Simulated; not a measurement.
For Si (model structure, started from the C4 type, I4₁32, No. 214, 4 atoms in the cell), LDA (plane waves, PAW) gives:

| Item | Value |
|---|---|
| equilibrium lattice constant a | 6.351 Å |
| cohesive energy | 4.17 eV/atom |

**Question.** What does r²SCAN+rVV10 (PAW) give for the same quantities?

**Answer.** 
- lattice constant a: 6.377 Å (increases by 0.4 %)
- cohesive energy: 3.63 eV/atom (drops by 0.54 eV/atom)

Changes are worked out from the printed values.

Unless a cell is named, each level is at its own relaxed cell (LDA 32.03, r²SCAN+rVV10 32.42 Å³/atom).

The program's density-functional and Hartree–Fock values are scalar-relativistic unless marked +SOC, with PAW data made under PBE.

A model structure was made by putting elements into a prototype or built by hand; it is no filed structure, need not be a known phase, and can be a saddle point held by its symmetry.
